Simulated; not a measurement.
Al: response to strain

Consider Al in the fcc (Cu type) structure (space group Fm-3m, No. 225; relaxed with 0.1 eV smearing).

```
Al
1.0
    0.00000     2.00773     2.00773
    2.00773     0.00000     2.00773
    2.00773     2.00773     0.00000
Al
1
Cartesian
  0.00000   0.00000   0.00000
```

Cartesian axes are those of the cell as printed.

Strains are applied to the cell and any free atomic positions relax; under biaxial strain the out-of-plane vector relaxes too.

Computed with PBEsol (PAW, no spin-orbit coupling).

Candidates:
(a) biaxial strain +3.00 %, plane normal [001], relaxed out of plane
(b) biaxial strain −0.50 %, plane normal [001], relaxed out of plane
(c) biaxial strain +1.00 %, plane normal [001], relaxed out of plane
(d) biaxial strain +2.00 %, plane normal [001], relaxed out of plane
(e) biaxial strain +1.50 %, plane normal [001], relaxed out of plane

Order them by out-of-plane strain, highest first.

(b) biaxial strain −0.50 %, plane normal [001], relaxed out of plane (+0.59 %), (c) biaxial strain +1.00 %, plane normal [001], relaxed out of plane (-1.13 %), (e) biaxial strain +1.50 %, plane normal [001], relaxed out of plane (-1.61 %), (d) biaxial strain +2.00 %, plane normal [001], relaxed out of plane (-2.09 %), (a) biaxial strain +3.00 %, plane normal [001], relaxed out of plane (-3.05 %)

Whether these cells are dynamically stable was not tested.
